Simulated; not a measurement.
## A computed series for PbF2: thickness series

Base system: PbF$_{2}$ in the fluorite structure (space group Fm-3m, No. 225).

```xyz
3
Lattice="0.0000 2.9609 2.9609 2.9609 0.0000 2.9609 2.9609 2.9609 0.0000" Properties=species:S:1:pos:R:3 pbc="T T T"
Pb     0.0000     0.0000     0.0000
F      4.4414     4.4414     4.4414
F      1.4805     1.4805     1.4805
```

Cartesian axes are those of the cell as printed.

Free-standing slabs (3 atom(s) a layer) normal to [111] with 15 Å of vacuum; in-plane cell held at bulk.

Level of theory: r2SCAN (PAW; 500 eV plane waves; without spin-orbit coupling), earlier PAW set.

Notes on the quantities. excess energy per area of both faces: slab less bulk energy over the cell's area: twice a surface energy.

| change | smallest direct gap | change of the spacing d12 from its bulk value of 0.855 Å | band gap | excess energy per area of both faces |
|---|---|---|---|---|
| base | 5.08 eV | – | 4.94 eV | – |
| 1 layer | 4.81 eV | -7.2 % | 3.97 eV | – |
| 2 layers | 5.23 eV | -31.6 % | 4.97 eV | 0.47 J/m² |
| 3 layers | 4.77 eV | -23.8 % | 4.68 eV | 0.55 J/m² |
| 4 layers | 4.88 eV | -26.6 % | 4.77 eV | 0.52 J/m² |
| 5 layers | 4.80 eV | -25.4 % | 4.70 eV | 0.53 J/m² |
| 6 layers | 4.80 eV | -25.6 % | 4.70 eV | 0.53 J/m² |

Slab and bulk use different k-meshes, which limits the precision of the excess energy. Spin-orbit coupling, missing from the scalar runs, can matter with Pb. Whether these cells are dynamically stable was not tested.
